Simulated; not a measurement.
Data:

Host crystal: zinc-blende GaAs, with a band gap (PBE, scalar-relativistic without spin-orbit coupling).

End structure of Si on the 1x1 (110) surface of zinc-blende GaAs (cut with top plane As + Ga), one in a 2x1 cell, started at the site 'bridge As-Ga (span 5.0 Å)':

```yaml
crystal:
  lattice:
    - [8.12558, 0.00000, 0.00000]
    - [0.00000, 5.74565, 0.00000]
    - [0.00000, 0.00000, 27.50000]
  atoms:
    - { symbol: As, position: [0.00000, 0.76212, 0.34384] }
    - { symbol: As, position: [0.50000, 0.76212, 0.34384] }
    - { symbol: Ga, position: [0.25000, 0.55290, 0.36878] }
    - { symbol: Ga, position: [0.75000, 0.55290, 0.36878] }
    - { symbol: As, position: [0.25000, 0.22684, 0.42632] }
    - { symbol: As, position: [0.75000, 0.22684, 0.42632] }
    - { symbol: Ga, position: [0.00000, 0.97491, 0.42348] }
    - { symbol: Ga, position: [0.50000, 0.97491, 0.42348] }
    - { symbol: As, position: [0.00026, 0.72267, 0.49803] }
    - { symbol: As, position: [0.50136, 0.74311, 0.50142] }
    - { symbol: Ga, position: [0.25812, 0.48154, 0.49982] }
    - { symbol: Ga, position: [0.74416, 0.48041, 0.50077] }
    - { symbol: As, position: [0.25505, 0.23206, 0.57270] }
    - { symbol: As, position: [0.74815, 0.23333, 0.57566] }
    - { symbol: Ga, position: [0.00268, 0.98910, 0.56834] }
    - { symbol: Ga, position: [0.49739, 0.95420, 0.58301] }
    - { symbol: As, position: [0.98054, 0.79368, 0.64954] }
    - { symbol: As, position: [0.47502, 0.72630, 0.66320] }
    - { symbol: Ga, position: [0.21797, 0.48444, 0.64694] }
    - { symbol: Ga, position: [0.73503, 0.50384, 0.65100] }
    - { symbol: Si, position: [0.96468, 0.21531, 0.67004] }
```

Model: 21-atom slab, 8.6 Å thick at the start under the adsorbate (thin: gaps and levels are the slab's own), 3x4x1 mesh, Fermi-Dirac 0.01 eV, dipole correction, 8 atoms held, the rest relaxed; no symmetry held; spin-polarised, no spin-orbit, no U, no dispersion correction. The starting moment vanished. At the end it is bonded to As + 2 Ga. In PBE it is, or lies within 0.03 eV of, the lowest of the starts that converged.

A negative adsorption energy means that the adsorbate is more stable on the surface than in its reference.

Q: Give the adsorption energy against an atom in bulk crystalline silicon (not a free atom) at the level PBE run with an electronic-structure code.

A: 40.5 kcal/mol

Q: Predict the change of the step from the bottom to the top vacuum level, against the clean slab from PBE.

A: -0.27 eV
